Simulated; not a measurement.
## Phonon-limited transport in ZrAg (P4/nmm)

Here is the system:

```
CELL_PARAMETERS angstrom
      3.44512     0.00000     0.00000
      0.00000     3.44512     0.00000
      0.00000     0.00000     6.52969
ATOMIC_POSITIONS crystal
  Zr 0.50000 0.00000 0.14433
  Zr 0.00000 0.50000 0.85567
  Ag 0.50000 0.00000 0.61342
  Ag 0.00000 0.50000 0.38658
```

Level of theory: PBEsol, DFPT electron-phonon coupling, linearised Boltzmann equation (plane waves, PAW, scalar-relativistic). Geometry: relaxed with this functional, without spin-orbit coupling.

- resistivity at 300 K = 14.2 (x), 14.2 (y), 15.9 (z) μΩ·cm
- resistivity at 77 K = 2.2 (x), 2.2 (y), 2.5 (z) μΩ·cm
- electron mean free path at 300 K (weighted by the current that each state carries) = 8.8 (x), 8.8 (y), 10.1 (z) nm
- electron-phonon coupling λ = 0.27
- transport coupling λ_tr = 0.28 (x), 0.28 (y), 0.27 (z)
- logarithmic mean phonon energy = 14.3 meV
- density of states at the Fermi level = 1.13 states/(eV·spin·cell)
- Drude plasma energy = 4.7 (x), 4.7 (y), 4.3 (z) eV
- Tc for μ* = 0.10 (anisotropic Eliashberg) = below 1 K
- Tc for μ* = 0.13 (anisotropic Eliashberg) = below 1 K

A metal at this level (no band gap). Only scattering by harmonic phonons is included (no impurities, grain boundaries, electron-electron scattering or thermal expansion). Spin-orbit coupling is left out. Halving the electron mesh (24x24x16) moves the resistivity by up to 5 % at 300 K, the mean free path by up to 1 %, the coupling by up to 1 %. Smearing 0.20 eV; phonons on a 4x4x2 q mesh, which this run doesn't test and which matters most at low temperature. Tc comes from the anisotropic Migdal-Eliashberg equations with μ*, a chosen number, referred to 17.0 meV.

Formula and space group known from diffraction (Crystallography Open Database), not checked to be the room-temperature form: ZrAg (P4/nmm).
